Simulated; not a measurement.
# A computed series for PbI2: stacking variants

Base system: PbI₂ in the CdI2 type structure (space group P-3m1, No. 164).

```
PbI2
1.0
    4.55992     0.00000     0.00000
   -2.27996     3.94900     0.00000
    0.00000     0.00000     7.05391
Pb I
1 2
Direct
  0.00000   0.00000   0.00000
  0.33333   0.66667   0.26672
  0.66667   0.33333   0.73328
```

Each stacking is fully relaxed; shifts [u, v] are in units of the layer's in-plane vectors (at 120° in hexagonal layers), while a₁, a₂ are such vectors taken at 60°: a₁ is the sum of the first two cell vectors above and a₂ is the second. A shift of (a₁+a₂)/3 keeps the iodine planes close-packed across the van der Waals gap; twice that shift puts iodine directly over iodine.

Calculations: r2SCAN+rVV10/PAW, scalar-relativistic without spin-orbit coupling.

Candidates:
(a) one layer a cell, next layer shifted by (a₁+a₂)/3, start R-3m
(b) one layer a cell, next layer shifted by 2(a₁+a₂)/3, start R-3m
(c) one layer a cell, next layer shifted by [0, 0], start P-3m1

Base values:

* **Band gap**: 2.58 eV

**Question.** Order them by band gap, highest first.

**Answer.** (b) one layer a cell, next layer shifted by 2(a₁+a₂)/3, start R-3m (2.68 eV), (a) one layer a cell, next layer shifted by (a₁+a₂)/3, start R-3m (2.60 eV), (c) one layer a cell, next layer shifted by [0, 0], start P-3m1 (2.58 eV)

With I and Pb present, leaving out spin-orbit coupling can shift gaps and masses markedly. Relaxations can't break the symmetry they start with, and stability was not tested.
